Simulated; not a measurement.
Start of a relaxation of fcc Al (1 1 1) on alpha quartz (1 0 0) (film strained to the substrate, faces as cut), prepared with a machine-learned potential:

```xyz
40
Lattice="5.5095 0.0000 -0.0236 0.0000 5.0211 0.0172 0.3671 -0.3446 21.9877" Properties=species:S:1:pos:R:3 pbc="T T T"
Si     1.7695     4.8461     4.3053
Si     5.4272     3.3898     2.3042
Si     3.5400     0.8971     1.9535
O      1.0376     3.4268     1.1668
O      4.7356     1.9151     2.4801
O      2.3843     0.8064     3.1354
O      0.6208     3.8414     3.7324
O      4.2009     4.4141     1.9543
O      2.9541     3.9511     4.9743
Si     1.8518     2.3092     8.6219
Si     5.4744     0.9302     6.5453
Si     3.6479     3.4421     6.3506
O      1.1034     0.7859     5.4194
O      4.7679     4.5146     6.8399
O      2.5075     3.2863     7.4973
O      0.6630     1.4230     7.9488
O      4.3553     2.0075     6.0634
O      3.0091     1.3046     9.1755
Si     5.5841     3.3641    10.9389
Si     3.6989     0.8346    10.5823
O      1.2403     3.2671     9.7934
O      4.9074     1.8679    10.9651
O      2.5578     0.8224    11.7207
O      4.4105     4.3941    10.3998
Al     3.9772     3.5794    13.9870
Al     1.1918     3.6576    13.8326
Al     2.5003     1.1980    13.4638
Al     5.2736     1.1017    14.0930
Al     4.0201     2.0646    16.3767
Al     1.3102     2.0586    16.2299
Al     2.6681     4.6081    16.1764
Al     5.4410     4.5246    16.3213
Al     4.0717     0.3326    18.5885
Al     1.3541     0.3254    18.6249
Al     2.6767     2.8485    18.7147
Al     5.4969     2.8364    18.5959
Al     4.1976     3.6789    20.8571
Al     1.4553     3.7555    21.4926
Al     2.7962     1.1478    21.0596
Al     5.5314     1.1511    20.8861
```

Method: PBE (plane waves to 420 eV, PAW). Scalar-relativistic, without spin–orbit coupling; the runs are not spin-polarised. Its k-point mesh 5×5×1, Fermi–Dirac width 0.05 eV.

Held fixed: cell quantities a, b, gamma; free forces relaxed under 0.04 eV/Å.

What does it relax into, and how much energy is released?

The energy falls by 1.244 eV, and the end has space group P1.

```xyz
40
Lattice="5.5087 0.0007 -0.0988 0.0007 5.0205 0.0795 0.0665 -0.0712 21.9166" Properties=species:S:1:pos:R:3 pbc="T T T"
Si     1.6655     5.0325     4.3296
Si     5.3196     3.5748     2.2557
Si     3.4244     1.0817     1.8982
O      0.9342     3.5790     1.1796
O      4.6153     2.1077     2.4167
O      2.2822     0.9664     3.0769
O      0.4988     4.0412     3.7528
O      4.1246     4.6103     1.8135
O      2.8559     4.1197     4.9632
Si     1.8083     2.4467     8.6104
Si     5.4041     1.0874     6.4690
Si     3.5738     3.6002     6.3274
O      1.0153     0.9722     5.3902
O      4.7065     4.6640     6.8121
O      2.4562     3.4461     7.5027
O      0.6125     1.5615     7.9482
O      4.2722     2.1659     6.0157
O      2.9742     1.4321     9.1471
Si     5.5553     3.4359    10.8954
Si     3.6609     0.9190    10.5305
O      1.1965     3.3579     9.8198
O      4.8507     1.9433    11.0098
O      2.5343     0.8744    11.7011
O      4.3707     4.4810    10.4020
Al     3.6341     3.6805    13.9970
Al     0.8568     3.7675    13.3660
Al     2.3035     1.2302    13.3979
Al     5.0976     1.2177    13.9101
Al     3.7371     2.1212    16.2454
Al     1.0190     2.1573    16.1692
Al     2.3500     4.6606    16.1939
Al     5.1384     4.6337    16.2196
Al     3.7863     0.4660    18.5304
Al     1.0748     0.4380    18.5393
Al     2.4123     2.9504    18.6761
Al     5.1981     2.9795    18.5081
Al     3.9099     3.8874    20.8356
Al     1.1930     3.8950    21.4014
Al     2.6600     1.3736    21.4548
Al     5.3865     1.3547    20.7098
```
